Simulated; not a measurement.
Base system: Mg in the hcp (Mg type) structure (space group P6_3/mmc, No. 194; relaxed with 0.1 eV smearing).

```xyz
2
Lattice="3.1751 0.0000 0.0000 -1.5876 2.7497 0.0000 0.0000 0.0000 5.1628" Properties=species:S:1:pos:R:3 pbc="T T T"
Mg     1.5876     0.9166     1.2907
Mg     0.0000     1.8332     3.8721
```

Cartesian axes are those of the cell as printed.

Calculations: PBEsol, spin-orbit coupling left out.

Strains are applied to the cell and any free atomic positions relax.

One change was made to it. Results:

```json
[
 {"quantity": "shortest interatomic distance", "base": "3.166 Å", "after": "3.124 Å"},
 {"quantity": "energy relative to the base (free energy F)", "base": "0 meV/atom", "after": "+2.0 meV/atom"}
]
```

### Question
Name the change that was made.
(A) uniaxial strain ε_zz = −1.50 %
(B) uniaxial strain ε_zz = +2.00 %
(C) uniaxial strain ε_zz = −2.00 %
(D) uniaxial strain ε_zz = +1.00 %

### Answer
C, uniaxial strain ε_zz = −2.00 %. For comparison, the shortest interatomic distance in the other runs: uniaxial strain ε_zz = +2.00 % gives 3.175 Å; uniaxial strain ε_zz = +1.00 % gives 3.175 Å; uniaxial strain ε_zz = −1.50 % gives 3.135 Å.

No phonon test of stability was made.
